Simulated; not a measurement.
Starting structure for Co on the (0001) surface of 4H silicon carbide (H on every top atom; a constructed slab, bottom: 1 H on 1 bottom sites), one in a cell of 33 Å², started at the site 'hollow H-H-H over C at depth 2.1 Å'.

Host crystal: 4H silicon carbide, with a band gap (PBE, scalar-relativistic without spin-orbit coupling).

```yaml
crystal:
  lattice:
    - [6.18818, 0.00000, 0.00000]
    - [-3.09409, 5.35912, 0.00000]
    - [0.00000, 0.00000, 30.00000]
  atoms:
    - { symbol: C, position: [0.00000, 0.00000, 0.35699] }
    - { symbol: C, position: [0.00000, 0.50000, 0.35699] }
    - { symbol: C, position: [0.50000, 0.00000, 0.35699] }
    - { symbol: C, position: [0.50000, 0.50000, 0.35699] }
    - { symbol: Si, position: [0.33333, 0.16667, 0.37813] }
    - { symbol: Si, position: [0.33333, 0.66667, 0.37813] }
    - { symbol: Si, position: [0.83333, 0.16667, 0.37813] }
    - { symbol: Si, position: [0.83333, 0.66667, 0.37813] }
    - { symbol: C, position: [0.33333, 0.16667, 0.44144] }
    - { symbol: C, position: [0.33333, 0.66667, 0.44144] }
    - { symbol: C, position: [0.83333, 0.16667, 0.44144] }
    - { symbol: C, position: [0.83333, 0.66667, 0.44144] }
    - { symbol: Si, position: [0.00000, 0.00000, 0.46251] }
    - { symbol: Si, position: [0.00000, 0.50000, 0.46251] }
    - { symbol: Si, position: [0.50000, 0.00000, 0.46251] }
    - { symbol: Si, position: [0.50000, 0.50000, 0.46251] }
    - { symbol: C, position: [0.00000, 0.00000, 0.52569] }
    - { symbol: C, position: [0.00000, 0.50000, 0.52569] }
    - { symbol: C, position: [0.50000, 0.00000, 0.52569] }
    - { symbol: C, position: [0.50000, 0.50000, 0.52569] }
    - { symbol: Si, position: [0.16667, 0.33333, 0.54695] }
    - { symbol: Si, position: [0.16667, 0.83333, 0.54695] }
    - { symbol: Si, position: [0.66667, 0.33333, 0.54695] }
    - { symbol: Si, position: [0.66667, 0.83333, 0.54695] }
    - { symbol: C, position: [0.16667, 0.33333, 0.61039] }
    - { symbol: C, position: [0.16667, 0.83333, 0.61039] }
    - { symbol: C, position: [0.66667, 0.33333, 0.61039] }
    - { symbol: C, position: [0.66667, 0.83333, 0.61039] }
    - { symbol: Si, position: [0.00000, 0.00000, 0.63099] }
    - { symbol: Si, position: [0.00000, 0.50000, 0.63099] }
    - { symbol: Si, position: [0.50000, 0.00000, 0.63099] }
    - { symbol: Si, position: [0.50000, 0.50000, 0.63099] }
    - { symbol: H, position: [0.00000, 0.00000, 0.32024] }
    - { symbol: H, position: [0.00000, 0.50000, 0.32024] }
    - { symbol: H, position: [0.50000, 0.00000, 0.32024] }
    - { symbol: H, position: [0.50000, 0.50000, 0.32024] }
    - { symbol: H, position: [0.00000, 0.00000, 0.68097] }
    - { symbol: H, position: [0.00000, 0.50000, 0.68097] }
    - { symbol: H, position: [0.50000, 0.00000, 0.68097] }
    - { symbol: H, position: [0.50000, 0.50000, 0.68097] }
    - { symbol: Co, position: [0.16667, 0.33333, 0.70697] }
```

The numbers are results of PBE (plane waves to 420 eV, PAW), not measurements.

Slab: 41 atoms, 10.8 Å thick at the start with caps and adatoms under the adsorbate (thin: gaps and levels are the slab's own); k 4x4x1, smearing 0.01 eV, dipole-corrected; 20 atoms held, the rest relaxed; start symmetry kept, larger cells not searched; spin-polarised, no spin-orbit, no U, no dispersion correction. Held atoms (counted from 1): 1, 2, 3, 4, 5, 6, 7, 8, 9, 10, 11, 12, 13, 14, 15, 16, 33, 34, 35, 36.

Which atoms move most when this structure relaxes, how far, and what energy is gained?

the energy falls by 1.96 eV. The run ends with a moment of 1.0 μB a cell. At the end it is bonded to C + 3 H + 3 Si. In PBE it is, or lies within 0.03 eV of, the lowest of the starts that converged. Moves over a fifth of the largest (Å, atoms counted from 1):

```csv
atom,Δx,Δy,Δz
Co41,0.00,0.00,-0.89
H37,0.00,0.14,0.12
H38,0.12,-0.07,0.12
H40,-0.12,-0.07,0.12
```

Path of the relaxation:

```tsv
step	E − E_final (eV)
1	1.965
2	1.844
3	1.310
4	0.934
6	0.045
8	0.008
9	0.000
10	0.000
```
